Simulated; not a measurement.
# (GaP)5/(InP)1 zinc blende (001) superlattice on GaP

A (001) superlattice of 5 double layers of GaP and 1 of InP (both in the zinc blende type), in-plane lattice that of GaP; the cell holds Ga5P6In1.

Method: PBE (plane waves to 420 eV, PAW). Scalar-relativistic, without spin–orbit coupling; PBE gaps are too small against experiment. Its k-point mesh 6×6×2, Fermi–Dirac width 0.01 eV.

* **period**: 16.96 Å
* **in-plane lattice vector**: 3.894 Å
* **strain of bulk InP held on this lattice, in plane and along the normal**: -7.59 %, then +7.70 %
* **PBE gap of the superlattice over the mesh and listed points off it**: 1.30 eV

```yaml
crystal:
  lattice:
    - [3.89389, 0.00000, 0.00000]
    - [0.00000, 3.89389, 0.00000]
    - [0.00000, 0.00000, 16.96183]
  atoms:
    - { symbol: Ga, position: [0.00000, 0.00000, 0.00130] }
    - { symbol: P, position: [0.50000, 0.00000, 0.08250] }
    - { symbol: Ga, position: [0.50000, 0.50000, 0.16361] }
    - { symbol: P, position: [0.00000, 0.50000, 0.24471] }
    - { symbol: Ga, position: [0.00000, 0.00000, 0.32579] }
    - { symbol: P, position: [0.50000, 0.00000, 0.40688] }
    - { symbol: Ga, position: [0.50000, 0.50000, 0.48797] }
    - { symbol: P, position: [0.00000, 0.50000, 0.56908] }
    - { symbol: Ga, position: [0.00000, 0.00000, 0.65029] }
    - { symbol: P, position: [0.50000, 0.00000, 0.73056] }
    - { symbol: In, position: [0.50000, 0.50000, 0.82579] }
    - { symbol: P, position: [0.00000, 0.50000, 0.92103] }
```
